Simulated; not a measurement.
Take GaP in the zinc blende structure (space group F-43m, No. 216; a = 5.4385 Å) as the base.

Structures relaxed with Kohn–Sham DFT with the PBEsol functional, run with PAW and 420 eV plane waves, no spin-orbit coupling.

Base:

Simulated powder pattern, Mo Kα, λ = 0.71073 Å (kinematic, ideal powder, no thermal factors, no anomalous dispersion; the 10 strongest lines at most, above 2 %, up to 2θ = 40°):

```tsv
2θ (°)	I/Imax (%)	hkl
13.00	100	(111)
15.02	15	(200)
21.30	68	(220)
25.03	50	(311)
26.17	4.5	(222)
30.30	12	(400)
33.10	20	(331)
33.98	5.4	(420)
37.34	23	(422)
39.70	14	(333)
```

One thing is altered: Al replaces 25.0 % of the P, ordered in a cell of 8 atoms (starting symmetry P-43m) and fully relaxed.

Starting cell:

```xyz
8
Lattice="-5.5430 0.0000 0.0000 0.0000 -5.5430 0.0000 0.0000 0.0000 5.5430" Properties=species:S:1:pos:R:3 pbc="T T T"
Al    -1.3858    -1.3858     4.1573
P     -4.1573    -1.3858     1.3858
P     -1.3858    -4.1573     1.3858
P     -4.1573    -4.1573     4.1573
Ga     0.0000     0.0000     0.0000
Ga    -2.7715    -5.5430     2.7715
Ga    -5.5430    -2.7715     2.7715
Ga    -2.7715    -2.7715     0.0000
```

Predict the new powder pattern.


Simulated powder pattern, Mo Kα, λ = 0.71073 Å (kinematic, ideal powder, no thermal factors, no anomalous dispersion; the 10 strongest lines at most, above 2 %, up to 2θ = 40°):

```csv
2θ (°),I/Imax (%),hkl
12.75,100,(111)
14.73,15,(200)
20.89,67,(220)
24.55,50,(311)
25.66,4.5,(222)
29.71,11,(400)
32.45,20,(331)
33.31,5.4,(420)
36.60,22,(422)
38.91,14,(333)
```

The indices refer to each structure's own conventional cell; one index is shown for lines that coincide. The space group is now P-43m (No. 215).

These are small ordered cells, not random alloys; other orderings at the same x differ. Stability against distortions was not tested. All final runs are without spin polarisation.
